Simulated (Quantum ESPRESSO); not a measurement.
Troubleshooting Quantum ESPRESSO: a failed run on BN (F-43m, 2 atoms in the cell). The aim is a self-consistent single point with DFT, PBEsol, plane waves, GBRV 1.5 ultrasoft (PBESOL) pseudopotentials.

Cell that was meant: a = 2.5640 Å, b = 2.5640 Å, c = 2.5640 Å, α = 60.00°, β = 60.00°, γ = 60.00°.

Part of the input:

```fortran
    ibrav = 0
    nat = 2
    ntyp = 2
    ecutwfc = 40.0
    ecutrho = 200
    occupations = 'smearing'
    smearing = 'gaussian'
[...]
N     14.0070  n_pbesol_v1.2.uspp.F.UPF
ATOMIC_POSITIONS {crystal}
B     0.0000000000    0.0000000000    0.0000000000
N     0,7500000000    0,7500000000    0,7500000000
K_POINTS {automatic}
16 16 16  0 0 0
CELL_PARAMETERS {angstrom}
```

Log, with long lists cut:

```
     This program is part of the open-source Quantum ESPRESSO suite
     for quantum simulation of materials; please cite

[eval_infix.c] A parsing error occurred
helper string:
0,7500000000
error code:
Error: invalid token: ,

 %%%%%%%%%%%%%%%%%%%%%%%%%%%%%%%%%%%%%%%%%%%%%%%%%%%%%%%%%%%%%%%%%%%%%%%%%%%%%%
     Error in routine card_atomic_positions (1):
     Error while parsing atomic position card.
 %%%%%%%%%%%%%%%%%%%%%%%%%%%%%%%%%%%%%%%%%%%%%%%%%%%%%%%%%%%%%%%%%%%%%%%%%%%%%%

     stopping ...
```

### Question
Read the log: what does the program object to, and what is the fix?

### Answer
The fault is decimal commas. The program does not read a comma as a decimal mark. To fix it, use decimal points. The program stopped before any SCF iteration.

An input that runs soundly differs in these lines (not the only fix; some lines may just follow from the change or write a value another way):
```diff
-    ecutwfc = 40.0
+    ecutwfc = 40
-N     0,7500000000    0,7500000000    0,7500000000
+N     0.7500000000    0.7500000000    0.7500000000
```

With that input, the run converged in 9 iterations: free energy E − TS -362.5621 eV; top of the valence band (on the code's own zero) 10.98 eV; gap on the k-point mesh 4.28 eV; pressure -5.80 GPa (DFT, PBEsol, plane waves, GBRV 1.5 ultrasoft (PBESOL) pseudopotentials).

On the sound input: the starting cell comes from a database of computed structures (which also holds hypothetical and non-ambient phases and stackings), without a prior relaxation at this level. With a pressure of about -6 GPa the cell is away from its equilibrium volume at this level.
